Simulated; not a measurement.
# A computed series for Sn: element substitutions

Consider Sn (space group I4_1/amd, No. 141).

```
CELL_PARAMETERS angstrom
     -2.97350     2.97350     1.60615
      2.97350    -2.97350     1.60615
      2.97350     2.97350    -1.60615
ATOMIC_POSITIONS crystal
  Sn 0.75000 0.25000 0.50000
  Sn 0.00000 0.00000 0.00000
```

Each row replaces one element on all its sites; cell and atoms are relaxed.

Calculations: PBE, no spin-orbit coupling.

```csv
variant,c/a ratio,shortest interatomic distance,density
base,0.540,3.080 Å,6.94 g/cm³
Sn → Ga,0.528,2.741 Å,5.89 g/cm³
Sn → Ge,0.553,2.692 Å,6.25 g/cm³
Sn → Pb,?,?,?
Sn → Si,0.552,2.495 Å,3.04 g/cm³
```

Question: What belongs in the blanks?

Answer: 
- Sn → Pb, c/a ratio: 0.535
- Sn → Pb, shortest interatomic distance: 3.255 Å
- Sn → Pb, density: 10.34 g/cm³

Swap products start from the parent's structure and symmetry; they can be hypothetical, and stability was not tested.
